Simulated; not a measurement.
The reference is TaS₂ (space group R3m, No. 160; a = 3.315 Å, c = 34.870 Å (hexagonal axes); a cell from a computed database, its experimental status unchecked; layered, stacked along the Cartesian z axis).

Method: PBE-D3(BJ) (PAW, no SOC), earlier PAW set.

For the base:

The shortest interatomic distance is 246.2 pm.

It is then changed as follows: the layers are restacked (two layers a cell, second turned by 180° and shifted by a/√3 one way, start P6_3mc; a/√3 is a third of the long diagonal of a hexagonal layer's cell, and shifts in brackets are in units of the in-plane vectors) and relaxed. The base holds two unlike kinds of layer; both new layers are copies of its octahedral one, so the energy change is not one of stacking alone.

Starting cell:

```xyz
6
Lattice="-1.6577 -2.8712 0.0000 -1.6577 2.8712 0.0000 0.0000 0.0000 -11.6742" Properties=species:S:1:pos:R:3 pbc="T T T"
S     -1.6577     0.9571   -11.6742
Ta    -1.6577    -2.8712   -10.1262
S     -1.6577    -0.9571    -8.5766
S     -1.6577     2.8712    -5.8371
Ta    -1.6577     0.9571    -4.2891
S     -1.6577    -0.9571    -2.7395
```

Q: Predict the new energy relative to the base and shortest interatomic distance.

A: The energy grows by 0.02 eV/atom (to 0.01 eV only: unlike meshes or grids); the shortest interatomic distance rises by 0.4 pm to 246.6 pm.

No phonon test of stability was made, and the small cells leave out the charge-density waves that octahedral TaS₂ layers form. All final runs are without spin polarisation. TaS2 has a high density of states at the Fermi level and may be magnetic at this level.
